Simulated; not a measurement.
Surface energy of faces of hexagonal (lonsdaleite) Ge in PBE and in r2SCAN, in the program (plane waves, PAW). Symmetric slabs relaxed with PBE from ideal cuts in 1x1 cells (the lowest computed cut and spin start of each face; real faces may reconstruct in larger cells); r2SCAN values are single points on them, with the bulk at the same level. The (10-10) and (11-20) slabs kept the mirror symmetry of the ideal cut, so their surface atoms are unbuckled; buckling could lower these two values. No spin-orbit coupling, no U.

| face | PBE (J/m²) | r2SCAN (J/m²) |
|---|---|---|
| (0001) | 1.07 | 1.27 |
| (10-10) | 0.90 | 1.03 |
| (10-11) (2 Ge–Ge bonds formed) | 0.96 | 1.19 |
| (10-12) | 1.09 | 1.35 |
| (11-20) | 1.02 | 1.19 |
| (11-21) | 1.03 | 1.28 |
| (11-22) (4 Ge–Ge bonds formed) | 0.94 | 1.22 |
| (20-21) | 0.95 | ? |
| (21-30) | 1.00 | 1.16 |

Problem. Fit a straight line y = a·x + b by least squares to the 8 complete rows (x: PBE (J/m²); y: r2SCAN (J/m²)).

Solution. the means are x̄ = 1.0012 and ȳ = 1.2112; Σ(x − x̄)² = 0.029488 and Σ(x − x̄)(y − ȳ) = 0.036688, so a = 1.244 and b = ȳ − a·x̄ = -0.034. The largest residual is 0.085.

Problem. What does the line predict for the withheld row, (20-21), and what did the calculation give?

Solution. the line gives 1.15; the calculation gave 1.17, a miss of 0.02, of the size of the fitted rows' scatter and rounding.

The program is an electronic-structure code.
